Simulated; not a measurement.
Defect: interstitial H in wurtzite BeO, charge state -1. Calculation: PBE, PAW (plane waves to 420 eV).

Settings: 72 host sites, the relaxed PBE lattice, the Γ point alone, smearing 0.01 eV, spin-restricted, no image-charge correction. No zero-point or tunnelling terms. The charge state is imposed; whether it is stable for some Fermi level was not computed. Sites that were not tried may lie lower.

Barriers: single points on a 2×2×2 k-point mesh shifted by half a step along c at the bands' geometries (they differ from the bands' own by up to 0.15 eV, and are uncertain by about as much).

The step: H moves alone to another site; the atom moves 2.18 Å along (0.00, 0.00, 0.50) of the unit cell; the moving atom starts with neighbours 3 Be at 1.45; 3 O at 2.02, 3 O at 2.04 Å and ends with 3 Be at 1.45; 3 O at 2.02, 3 O at 2.04 Å.

Problem. What migration barrier of this step does PBE, PAW give?

Solution. 42.5 kcal/mol, the same both ways. At the saddle the moving atom has neighbours Be at 1.58, Be at 1.59, Be at 1.61, Be at 2.09, 2 Be at 2.10; 3 O at 1.84 Å. The saddle point's order was not checked, and it lies on a symmetry element of the cell, where a band can be held.
